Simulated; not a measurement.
Effect of biaxial strain +0.50 %, plane normal [001], relaxed out of plane on GaP

Base system: GaP in the zinc blende structure (space group F-43m, No. 216; a = 5.506 Å). Axes: x, y, z lie along the cube axes.

Modification: biaxial strain +0.50 %, plane normal [001], relaxed out of plane (Cartesian); in-plane vectors clamped, the third vector and the atoms free.

The values are results of DFT with PBE, PAW potentials and a 420 eV plane-wave cutoff, no spin-orbit coupling, not measurements. Γ-centred 10×10×10 mesh, Fermi–Dirac width 0.05 eV.

The volume per atom grows by 0.122 Å³ to 20.99 Å³ and the shortest interatomic distance goes up by 0.005 Å to 2.389 Å. The energy increases by 0.4 meV/atom and the pressure (mean of the normal stresses, compression positive) drops by 4.44 kbar to -4.4 kbar. The band gap shrinks by 0.08 eV, from 1.58 eV to 1.50 eV and the gap character is still direct at Γ. The electron mass goes from 0.10 mₑ (at Γ) to 0.098 mₑ (at Γ) and the hole mass amounts to 0.095 mₑ out of plane, 0.39 mₑ in plane (at Γ). The valence-band top at Γ (three highest levels, from the VBM) goes from 0.00, 0.00, 0.00 eV to 0.00, -0.05, -0.05 eV and the out-of-plane strain amounts to -0.41 %. The mean in-plane stress (compression positive) is -0.7 GPa.

Effective masses come from finite differences of ±0.01 Å⁻¹. Stability against distortions was not tested. The real GaP has an indirect gap at ambient pressure; PBE orders its close-lying valleys differently. Labels are those of the standard path for the cell's own space group.
